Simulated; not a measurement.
Results of r²SCAN-D4 (plane waves, PAW) for rock-salt NbN (cubic form, which distorts at low temperature).

Settings: plane-wave cutoff 560 eV, 22×22×22 k mesh, Fermi–Dirac smearing 0.05 eV, no spin polarisation, scalar-relativistic PAW data made under PBE.

Pressure at four volumes; x = ln(V/10.652 Å³). One pressure is withheld.

```json
[
 {"V (Å³/atom)": "10.013", "x": "-0.0619", "P (GPa)": "23.17"},
 {"V (Å³/atom)": "10.652", "x": "0.0000", "P (GPa)": "0.00"},
 {"V (Å³/atom)": "11.078", "x": "0.0392", "P (GPa)": "-11.78"},
 {"V (Å³/atom)": "11.291", "x": "0.0583", "P (GPa)": "?"}
]
```

Problem. Pass a parabola P(x) through the three rows shown, estimate the bulk modulus and its pressure derivative near zero pressure, and predict the withheld pressure.

Solution. Slopes between the rows: (0.00 − (23.17))/(0.0000 − (-0.0619)) = -374.31 and (-11.78 − (0.00))/(0.0392 − (0.0000)) = -300.51 GPa. Their difference over the span 0.1011 is c = 73.80/0.1011 = 730.0 GPa, so P(x) = 23.17 + (-374.31)(x − (-0.0619)) + 730.0 (x − (-0.0619))(x − (0.0000)). At the middle row B = −dP/dx = −[-374.31 + 730.0 × 0.0619] = 329.1 GPa, and B′ = dB/dP = 2c/B = 4.4. At x = 0.0583 the parabola gives -16.71 GPa; the run gives -16.79 GPa. The Birch–Murnaghan fit to the energies at all volumes has B0 = 327 GPa and B′ = 4.4.

Measured, for comparison: bulk modulus 292 GPa (temperature not stated, no zero-point or thermal correction, from elastic constants; as tabulated in arXiv:1102.4063). Computed (rounded) less measured: bulk modulus +12 %.

Note: symmetry holds this phase in the static calculation, where it need not be a minimum.

The program is a first-principles code.
